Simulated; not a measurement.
**Fluorite SrF2: smallest direct gap on the k points sampled by level of theory**

No measured value is used here.

```tsv
level (code)	value (eV)
LDA+SOC	6.64
PBEsol+SOC	[?]
r²SCAN+SOC	7.65
r²SCAN0	10.22
Hartree–Fock	18.47
G0W0@HSE06	11.73
G0W0@PBE	[?]
```

Fill in the missing entries.


- PBEsol+SOC, value (eV): 6.86
- G0W0@PBE, value (eV): 10.76

At these levels the smallest gap is indirect and lower: LDA+SOC 6.57, PBEsol+SOC 6.79, r²SCAN+SOC 7.57, r²SCAN0 10.12, Hartree–Fock 18.40, G0W0@HSE06 11.62, G0W0@PBE 10.65 eV. Computed values are for a static lattice. Levels without +SOC have no spin–orbit coupling; where heavier elements are present it shifts gaps, mostly down, and can invert bands.  G0W0@HSE06: GW on a hybrid start was not checked against another program. Values are at the measured cell. Cutoffs and k meshes differ between the levels. The program's density-functional and Hartree–Fock values are scalar-relativistic unless marked +SOC, with PAW data made under PBE.
